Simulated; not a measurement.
Step 8 of the relaxation of O vacancy + N on the O site in alpha quartz, charge −1: positions (Å) and forces (eV/Å). All values below come from PBE, PAW (plane waves to 420 eV). 2×2×2 Γ-centred k-points, no spin polarisation. The relaxation began from the geometry relaxed at the charge before, with small random moves.

```
71
Lattice="10.0423 0.0000 0.0000 -5.0211 8.6968 0.0000 0.0000 0.0000 11.0190" Properties=species:S:1:pos:R:3:forces:R:3 pbc="T T T"
Si    -1.1116     2.3580     1.9487   -0.2778   -0.3685   -0.5014
Si     2.4261    -0.0776     3.6427    0.0172   -0.0147   -0.0670
Si     1.3363     2.3002     0.0682   -0.0390    0.0292    0.1329
O      0.3856     1.9090     1.3279    0.2036    0.0215   -0.2179
O      1.4547     0.9580     4.4234    0.0961   -0.0243    0.1169
O      0.7240     3.4788     4.6488   -0.0091   -0.0789   -0.0838
O      3.3097     0.6710     2.4974   -0.0179    0.0034    0.0739
O      2.8280     2.5809     0.6681    0.0403   -0.0905   -0.0285
Si    -1.2053     2.0671     7.3465   -0.0753   -0.0295   -0.0346
Si     2.3831     0.0236     9.1987   -0.0371    0.0810    0.0312
Si     1.2748     2.1935     5.4629   -0.0256   -0.0469   -0.0409
O     -1.0498     3.2361     8.4638    0.0246    0.0177   -0.0051
O      0.2278     1.7573     6.6391   -0.0508    0.0451   -0.0564
O      1.4355     1.1349     9.9265   -0.0701   -0.1245    0.1212
O      0.8306     3.6679    10.3519   -0.0068   -0.0284   -0.1151
O      3.3302     0.7345     8.0762   -0.0579    0.0479    0.0016
O      2.7066     2.5255     6.1739   -0.0152    0.0363    0.0293
Si    -3.7192     6.3850     1.7931    0.0521   -0.1164    0.0144
Si    -0.2223     4.1173     3.4330    0.3675    0.7406    0.5167
Si    -1.1878     6.6250    -0.0111   -0.0579   -0.0252    0.0318
O     -3.5553     7.4985     2.9629   -0.0966    0.1113   -0.0539
O     -2.2728     6.1313     1.0982    0.0056    0.0085   -0.0115
O     -1.0925     5.2886     4.2853   -0.1154   -0.0996    0.0975
O     -1.6050     7.8876     4.7121    0.0418   -0.0868   -0.0999
O      0.8341     5.0488     2.5296   -0.0930    0.0703   -0.0028
O      0.2433     6.9073     0.7080   -0.0670   -0.0028    0.0463
Si    -3.6899     6.4111     7.3317   -0.0497   -0.0388   -0.0028
Si    -0.1056     4.3340     9.2025    0.0021    0.0100    0.0518
Si    -1.1810     6.4723     5.4139   -0.0003    0.0820   -0.0024
O     -3.5573     7.5995     8.4493    0.0850   -0.0119   -0.0758
O     -2.2820     6.1078     6.5725   -0.0012   -0.0265   -0.0538
O     -1.0443     5.4970     9.8452    0.0092   -0.0047    0.0131
O     -1.6997     8.0107    10.3230    0.0357    0.0023   -0.0335
O      0.8544     5.0131     8.0684    0.0018    0.0188    0.0377
O      0.2273     6.7924     6.1903   -0.0161   -0.1263   -0.0415
Si     3.8621     2.0534     1.8169    0.0258    0.0433   -0.0116
Si     7.4832     0.0861     3.6760    0.0917    0.1785   -0.0691
Si     6.4439     2.3549     0.0805    0.1728    0.1388    0.1002
O      3.9435     3.1871     3.0005   -0.0442    0.0201    0.0304
O      5.3070     1.7881     1.1607    0.0033   -0.0385   -0.0097
O      6.4461     1.1289     4.3880   -0.1755   -0.1509    0.1084
O      5.8614     3.6808     4.7927   -0.0144   -0.0037    0.0074
O      8.5342     0.9529     2.7915   -0.1423   -0.0496    0.2143
N      7.8852     2.7669     0.7547   -0.1522   -0.0723    0.1147
Si     3.7800     2.1091     7.3305    0.0131    0.0225    0.0006
Si     7.3708     0.0492     9.2103   -0.0554   -0.0507   -0.0308
Si     6.3161     2.2902     5.5135    0.0659    0.0708   -0.1019
O      3.8950     3.3161     8.4094    0.0117    0.0165   -0.0130
O      5.2263     1.8398     6.6334    0.0155   -0.0204   -0.0174
O      6.4390     1.1774     9.8958    0.1121   -0.0287    0.0533
O      5.7265     3.6573    10.3508    0.0023    0.0024   -0.1144
O      8.3140     0.6975     8.0418    0.0390   -0.0174    0.0232
O      7.7621     2.5515     6.2149    0.0204    0.0207    0.0603
Si     1.3322     6.4333     1.8321   -0.0198    0.0178    0.0520
Si     4.8836     4.3347     3.6588    0.0342   -0.0267   -0.0329
Si     3.8139     6.6582    -0.0338    0.0167   -0.0602   -0.0251
O      1.5523     7.6697     2.8874    0.1294   -0.0244   -0.1186
O      2.7566     6.1453     1.0935    0.0194   -0.0490   -0.0153
O      3.9440     5.4571     4.3748   -0.0151    0.0209   -0.0113
O      3.3041     8.0068     4.8459    0.0646   -0.0807   -0.0499
O      5.7854     5.0163     2.4876    0.0334    0.0290    0.0276
O      5.2653     6.8999     0.6677   -0.0161    0.0357    0.0229
Si     1.3056     6.4037     7.3542    0.0779   -0.0528    0.0726
Si     4.8826     4.3642     9.1793    0.0272   -0.0056    0.0771
Si     3.8097     6.6171     5.5145   -0.0080    0.0384   -0.0009
O      1.4437     7.5710     8.4947   -0.0930    0.1246   -0.1629
O      2.7482     6.1292     6.6473   -0.0328    0.0381    0.0075
O      3.9410     5.5379     9.8119   -0.0417    0.0007    0.0227
O      3.3194     8.0592    10.3320   -0.0152   -0.0719   -0.0282
O      5.8793     5.0396     8.0666    0.0172   -0.0035    0.0107
O      5.2514     6.8766     6.2220    0.0287    0.0076    0.0189
```

The cell's energy here lies 0.19 eV above the relaxed end, reached after 14 steps.
